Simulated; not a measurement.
The parent structure is Ba in the bcc (W type) structure (space group Im-3m, No. 229; relaxed with 0.1 eV smearing).

```xyz
1
Lattice="-2.5121 2.5121 2.5121 2.5121 -2.5121 2.5121 2.5121 2.5121 -2.5121" Properties=species:S:1:pos:R:3 pbc="T T T"
Ba     0.0000     0.0000     0.0000
```

Cartesian axes are those of the cell as printed.

All numbers come from PBE (PAW; 420 eV plane waves; no SOC).

The change: every lattice vector is stretched by 3.00 %, atoms relaxed at fixed cell.

Task: Predict the stress tensor and what it implies for the stiffness.

Result: Stress of the strained cell less that of the base (GPa, compression positive):
```
   -0.7     0.0     0.0
    0.0    -0.7     0.0
    0.0     0.0    -0.7
```

Then B = −ΔP/(ΔV/V₀) with ΔV/V₀ = 0.0927 gives secant stiffness values (nonlinear terms included at this strain): B ≈ 7.2 GPa.

As a check, the harmonic strain energy −½ V₀ Δσ:ε is 12 meV/atom; the computed energy rise is 13 meV/atom.

Whether these cells are dynamically stable was not tested.
